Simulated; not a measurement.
We consider ZnSnP2 (I-42d, No. 122, 8 atoms in the cell; start mp-4175), described by r²SCAN0 (plane waves, PAW).

Numerical settings: plane-wave cutoff 520 eV, 6×6×6 k mesh, Fermi–Dirac smearing 0.01 eV, scalar-relativistic PAW data made under PBE.

Cell (relaxed with PBEsol):

```xyz
8
Lattice="-2.8107 2.8107 5.6414 2.8107 -2.8107 5.6414 2.8107 2.8107 -5.6414" Properties=species:S:1:pos:R:3 pbc="T T T"
Zn     0.0000     2.8107     2.8207
Zn     0.0000     0.0000     0.0000
Sn     2.8107     0.0000     2.8207
Sn     0.0000     0.0000     5.6414
P      1.2674     1.4054     1.4103
P     -1.4054     1.5433     4.2310
P      1.5433     1.4054     7.0517
P      4.2161     1.2674    -1.4103
```

Task: Predict the band gap.

Result: 
band gap: 2.55 eV (on the SCF k mesh)

Note: cell and atoms aren't relaxed at this level (largest force component 0.42 eV/Å).

Spin–orbit coupling is not included.

Cost on a shared machine: about 26 core-minutes (a rough figure).

A start named mp-… is a Materials Project structure, which need not be a measured phase.
